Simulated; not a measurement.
A structure of (Ga,In)N alloy cell GaInN2 (wurtzite start) off equilibrium:

```xyz
16
Lattice="6.7971 0.0014 -0.0004 0.0012 5.8799 -0.0003 -0.0003 -0.0003 5.5070" Properties=species:S:1:pos:R:3 pbc="T T T"
In    -0.0440     1.9789     0.0044
In     3.4414     1.9129     0.0105
In     1.6592     4.9070    -0.0010
Ga     5.1401     4.9194    -0.0120
Ga     1.6531     0.9912     2.7556
Ga     5.1477     0.9298     2.7495
In     3.4402     3.9319     2.7504
Ga    -0.0400     3.9510     2.7509
N     -0.0220     1.9970     2.1940
N      3.4162     1.8003     2.1877
N      1.5806     4.9554     2.1795
N      5.2163     4.9617     1.9811
N      1.6822     1.0148     4.6984
N      5.1205     0.8280     4.7091
N      3.5245     3.9870     4.9150
N     -0.1260     3.9792     4.7150
```

Method: PBE (plane waves to 420 eV, PAW). No spin–orbit coupling. Its k-point mesh 3×4×4, Fermi–Dirac width 0.01 eV.

Task: What forces act on the atoms (eV/Å, in the order given), and what is the pressure?

Result: 
```tsv
atom	Fx	Fy	Fz
In1	0.018	-0.045	-0.202
In2	0.008	-0.054	-0.227
In3	0.042	0.097	-0.127
Ga4	-0.050	0.034	-0.110
Ga5	0.104	-0.076	0.132
Ga6	-0.136	-0.050	0.079
In7	-0.052	0.041	-0.057
Ga8	0.049	0.044	0.004
N9	0.099	0.082	-0.037
N10	-0.082	0.018	-0.078
N11	-0.005	-0.036	-0.033
N12	0.086	0.013	-0.019
N13	0.036	0.090	0.201
N14	-0.053	0.007	0.177
N15	-0.084	-0.108	0.149
N16	0.021	-0.056	0.148
```

Pressure: 0.20 GPa.
